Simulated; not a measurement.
Base system: Mg$_{3}$Sb$_{2}$ (space group P-3m1, No. 164; a = 4.5669 Å, c = 7.2470 Å).

Structures relaxed with DFT with r2SCAN, PAW potentials and a 500 eV plane-wave cutoff, no spin-orbit coupling.

Base:

Simulated powder pattern, Cu Kα1, λ = 1.54056 Å (kinematic, ideal powder, no thermal factors, no anomalous dispersion; the 8 strongest lines at most, above 2 %, up to 2θ = 90°):

```json
[
 {"2θ (°)": "22.46", "I/Imax (%)": "33", "hkl": "(100)"},
 {"2θ (°)": "24.55", "I/Imax (%)": "27", "hkl": "(002)"},
 {"2θ (°)": "25.64", "I/Imax (%)": "100", "hkl": "(011)"},
 {"2θ (°)": "33.51", "I/Imax (%)": "50", "hkl": "(012)"},
 {"2θ (°)": "39.43", "I/Imax (%)": "52", "hkl": "(110)"},
 {"2θ (°)": "43.88", "I/Imax (%)": "38", "hkl": "(103)"},
 {"2θ (°)": "47.00", "I/Imax (%)": "28", "hkl": "(112)"},
 {"2θ (°)": "47.63", "I/Imax (%)": "18", "hkl": "(201)"}
]
```

Perturbation: cell and atoms relaxed at a pressure of 10 GPa.

### Question
Predict the new powder pattern.

### Answer

Simulated powder pattern, Cu Kα1, λ = 1.54056 Å (kinematic, ideal powder, no thermal factors, no anomalous dispersion; the 8 strongest lines at most, above 2 %, up to 2θ = 90°):

```json
[
 {"2θ (°)": "23.62", "d (Å)": "3.764", "I/Imax (%)": "34", "hkl": "(100)"},
 {"2θ (°)": "26.04", "d (Å)": "3.419", "I/Imax (%)": "25", "hkl": "(002)"},
 {"2θ (°)": "27.02", "d (Å)": "3.297", "I/Imax (%)": "100", "hkl": "(011)"},
 {"2θ (°)": "35.44", "d (Å)": "2.531", "I/Imax (%)": "55", "hkl": "(012)"},
 {"2θ (°)": "41.52", "d (Å)": "2.173", "I/Imax (%)": "52", "hkl": "(110)"},
 {"2θ (°)": "46.54", "d (Å)": "1.950", "I/Imax (%)": "35", "hkl": "(103)"},
 {"2θ (°)": "49.67", "d (Å)": "1.834", "I/Imax (%)": "26", "hkl": "(112)"},
 {"2θ (°)": "50.24", "d (Å)": "1.814", "I/Imax (%)": "18", "hkl": "(201)"}
]
```

The indices refer to the base's conventional cell; one index is shown for lines that coincide.

Load acts through the strain it causes; cell and atoms are relaxed under it. No phonon test of stability was made. No other phases were tried under pressure.
